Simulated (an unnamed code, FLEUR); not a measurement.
A FLEUR input for a self-consistent single point of Rb3Ba (Fm-3m, 4 atoms in the cell) (DFT, PBEsol, all-electron FLAPW (FLEUR), scalar-relativistic valence):

Input of the input generator:

```
Rb3Ba FLAPW
&input film=f /
-0.0000000000 10.1163502315 10.1163502315
10.1163502315 -0.0000000000 10.1163502315
10.1163502315 10.1163502315 -0.0000000000
1.0
1.0 1.0 1.0

4
37 0.2500000000 0.2500000000 0.2500000000
37 0.7500000000 0.7500000000 0.7500000000
37 0.5000000000 0.5000000000 0.5000000000
56 0.0000000000 0.0000000000 0.0000000000

&comp jspins=1 /
&exco xctyp='PBEs' /
&kpt div1=4 div2=4 div3=4 gamma=t /
&end /
```

```xml
<?xml version="1.0" encoding="UTF-8" standalone="no"?>
<fleurInput fleurInputVersion="0.39">
   <comment>
      Rb3Ba FLAPW                                                                                         
   </comment>
   <calculationSetup>
      <cutoffs Kmax="3.8" Gmax="15.2" GmaxXC="15.2" numbands="0"/>
      <scfLoop itmax="60" minDistance="0.00001" maxIterBroyd="15" imix="Anderson" alpha="0.05" precondParam="0.0" spinf="2.0"/>
      <coreElectrons ctail="T" frcor="F" kcrel="0" coretail_lmax="0"/>
      <xcFunctional name="PBEs" relativisticCorrections="F"/>
      <magnetism jspins="1"/>
      <soc l_soc="F" theta="0.0" phi="0.0" spav="F"/>
      <expertModes spex="0" secvar="F"/>
      <geometryOptimization l_f="T" forcealpha="1.0" forcemix="BFGS" epsdisp="0.00001" epsforce="0.00001"/>
      <ldaU l_linMix="F" mixParam="0.05" spinf="1.0"/>
   </calculationSetup>
   <cell>
      <bzIntegration valenceElectrons="37.0" mode="hist" fermiSmearingEnergy="0.00183747">
         <kPointListSelection listName="default-1"/>
         <!-- k-points included here -->
         <xi:include xmlns:xi="http://www.w3.org/2001/XInclude" href="kpts.xml"> </xi:include>
      </bzIntegration>
      <!-- symmetry operations included here -->
      <xi:include xmlns:xi="http://www.w3.org/2001/XInclude" href="sym.xml"> </xi:include>
      <bulkLattice scale="1.0">
         <bravaisMatrix>
            <row-1>    0.0000000000000000    10.1163502315000002    10.1163502315000002</row-1>
            <row-2>   10.1163502315000002     0.0000000000000000    10.1163502315000002</row-2>
            <row-3>   10.1163502315000002    10.1163502315000002     0.0000000000000000</row-3>
         </bravaisMatrix>
      </bulkLattice>
   </cell>
   <atomSpecies>
      <species name="Rubidium (Rb)" element="Rb" atomicNumber="37">
         <mtSphere radius="2.63" gridPoints="925" logIncrement="0.014"/>
         <atomicCutoffs lmax="10" lnonsphr="8"/>
         <electronConfig flipSpins="F">
            <coreConfig>(1s1/2) (2s1/2) (2p1/2) (2p3/2) (3s1/2) (3p1/2) (3p3/2) (3d3/2) (3d5/2)</coreConfig>
            <valenceConfig>(4s1/2) (4p1/2) (4p3/2) (5s1/2)</valenceConfig>
            <stateOccupation state="(5s1/2)" spinUp="0.5" spinDown="0.5"/>
         </electronConfig>
         <energyParameters s="5" p="5" d="4" f="4"/>
         <lo type="SCLO" l="0" n="4" eDeriv="0"/>
         <lo type="SCLO" l="1" n="4" eDeriv="0"/>
      </species>
      <species name="Barium (Ba)" element="Ba" atomicNumber="56">
         <mtSphere radius="2.63" gridPoints="925" logIncrement="0.014"/>
         <atomicCutoffs lmax="10" lnonsphr="8"/>
         <electronConfig flipSpins="F">
            <coreConfig>(1s1/2) (2s1/2) (2p1/2) (2p3/2) (3s1/2) (3p1/2) (3p3/2) (4s1/2) (3d3/2) (3d5/2) (4p1/2) (4p3/2) (4d3/2) (4d5/2)</coreConfig>
            <valenceConfig>(5s1/2) (5p1/2) (5p3/2) (6s1/2)</valenceConfig>
         </electronConfig>
         <energyParameters s="6" p="6" d="5" f="4"/>
         <lo type="SCLO" l="0" n="5" eDeriv="0"/>
         <lo type="SCLO" l="1" n="5" eDeriv="0"/>
      </species>
   </atomSpecies>
   <atomGroups>
      <atomGroup species="Rubidium (Rb)">
         <relPos label="                   1">1.000/4.000 1.000/4.000 1.000/4.000</relPos>
         <relPos label="                   2">-1.000/4.000 -1.000/4.000 -1.000/4.000</relPos>
         <force calculate="T" relaxXYZ="TTT"/>
      </atomGroup>
      <atomGroup species="Rubidium (Rb)">
         <relPos label="                   3">1.000/2.000 1.000/2.000 1.000/2.000</relPos>
         <force calculate="T" relaxXYZ="TTT"/>
      </atomGroup>
      <atomGroup species="Barium (Ba)">
         <relPos label="                   4">.0000000000 .0000000000 .0000000000</relPos>
         <force calculate="T" relaxXYZ="TTT"/>
      </atomGroup>
   </atomGroups>
   <output dos="F" band="F" slice="F">
      <checks vchk="F" cdinf="F"/>
      <bandDOS minEnergy="-.5*Htr" maxEnergy="0.5*Htr" sigma="0.015" storeEVData="T"/>
      <vacuumDOS vacdos="F" integ="F" star="F" nstars="0" locx1="0.0" locy1="0.0" locx2="0.0" locy2="0.0" nstm="0" tworkf="0.0"/>
      <unfoldingBand unfoldBand="F" supercellX="1" supercellY="1" supercellZ="1"/>
      <plotting iplot="0" polar="F">
         <plot TwoD="T" vec1="  1.0  0.0  0.0" vec2="  0.0  1.0  0.0" vec3="  0.0  0.0  1.0" zero="  0.0  0.0  0.0" file="plot"/>
      </plotting>
      <chargeDensitySlicing numkpt="0" minEigenval="0.0" maxEigenval="0.0" nnne="0" pallst="F"/>
      <specialOutput eonly="F"/>
      <magneticCircularDichroism mcd="F" energyLo="-10.0" energyUp="0.0"/>
   </output>
  <!-- We include the file relax.xml here to enable relaxations (see documentation) -->
  <xi:include xmlns:xi="http://www.w3.org/2001/XInclude" href="relax.xml"> <xi:fallback/> </xi:include>
</fleurInput>
```

Task: Write the same calculation as an input for the unnamed code.

Result: One input that does it (others would too):

Unnamed-code input:
```yaml
# Rb3Ba
crystal:
  lattice:
    - [0.000000, 5.353342, 5.353342]
    - [5.353342, 0.000000, 5.353342]
    - [5.353342, 5.353342, 0.000000]
  atoms:
    - { symbol: Rb, position_ang: [2.676671, 2.676671, 2.676671] }
    - { symbol: Rb, position_ang: [8.030013, 8.030013, 8.030013] }
    - { symbol: Rb, position_ang: [5.353342, 5.353342, 5.353342] }
    - { symbol: Ba, position_ang: [0.000000, 0.000000, 0.000000] }
basis:
  ecutwfc: 420.0 eV
kpoints:
  mp_grid:
    grid: [4, 4, 4]
hamiltonian:
  xc: pbesol
  pseudopotentials:
    paw: { folder: ./paw }
    kind: paw
scf:
  occupations:
    method: fermi_dirac
    width: 0.05 eV
output:
  forces: true
  eigenvalues: true
  stress: true
```

Basis settings and potentials, where a program has them, do not carry over. This input uses DFT, PBEsol, plane waves, PAW files made with PBE.

The starting cell comes from a database of computed structures (which also holds hypothetical and non-ambient phases and stackings), without a prior relaxation at this level. Its lattice was rescaled by a random factor within 2.5 % of one. For this run, on top of that: lattice scaled by 0.98.
